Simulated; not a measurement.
Starting structure for a constructed model of the (100) surface of fcc Ag, a pseudomorphic layer of Sc in the host's stacking (bottom of the slab: a bare face, its two planes held).

```
CELL_PARAMETERS angstrom
      2.93338     0.00000     0.00000
      0.00000     2.93338     0.00000
      0.00000     0.00000    29.00000
ATOMIC_POSITIONS crystal
  Ag 0.50000 0.50000 0.27760
  Ag 0.00000 0.00000 0.34913
  Ag 0.50000 0.50000 0.42065
  Ag 0.00000 0.00000 0.49218
  Ag 0.50000 0.50000 0.56370
  Ag 0.00000 0.00000 0.63523
  Sc 0.50000 0.50000 0.72240
```

Level of theory: PBE (plane waves to 420 eV, PAW).

Slab: 7 atoms, 12.9 Å thick at the start; k 13x13x1, smearing 0.1 eV, dipole-corrected; 2 atoms held, the rest relaxed; symmetry of the start imposed; no spin, no spin-orbit, no U. Held atoms (counted from 1): 1, 2.

### Question
Which atoms move most when this structure relaxes, how far, and what energy is gained?

### Answer
the energy falls by 0.13 eV. It is one candidate, not shown to be the stable structure of the face. Moves over a fifth of the largest (Å, atoms counted from 1):

```csv
atom,Δx,Δy,Δz
Sc7,0.00,0.00,-0.32
```

Path of the relaxation:

```json
[
 {"step": "1", "E − E_final (eV)": "0.135", "largest force component (eV/Å)": "0.665"},
 {"step": "2", "E − E_final (eV)": "0.006", "largest force component (eV/Å)": "0.135"},
 {"step": "3", "E − E_final (eV)": "0.001", "largest force component (eV/Å)": "0.061"},
 {"step": "4", "E − E_final (eV)": "0.000", "largest force component (eV/Å)": "0.003"}
]
```
